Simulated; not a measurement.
Results of PBE (PAW) for double-hcp La.

Run with plane-wave cutoff 520 eV, 18×18×6 k mesh (along the axes of the cell as run), Fermi–Dirac smearing of 0.033 eV width, scalar-relativistic PAW data made under PBE.

Computed at the level's own relaxed cell.

Hill averages of the elastic tensor: K = 24.9 GPa, G = 17.0 GPa. Volume 37.130 Å³/atom, mean atomic mass 138.905 u.

Q: Work out the density, the sound velocities of a polycrystal and the elastic Debye temperature, and Pugh's ratio at this level.

A: ρ = 1.66054 × 138.905/37.130 = 6.212 g/cm³. v_l = √[(K + 4G/3)/ρ] = 2.767 km/s and v_t = √(G/ρ) = 1.654 km/s. The mean follows from 3/v_m³ = 1/v_l³ + 2/v_t³: v_m = 1.830 km/s. Θ_D = (ħ/k_B) v_m (6π²/V)^(1/3) = 76.38 K Å s/km × 1.830 × 1.1684 Å⁻¹ = 163 K, counting all atoms of the cell. K/G = 1.46, to be set beside Pugh's rough bound of 1.75 between brittle and ductile metals.
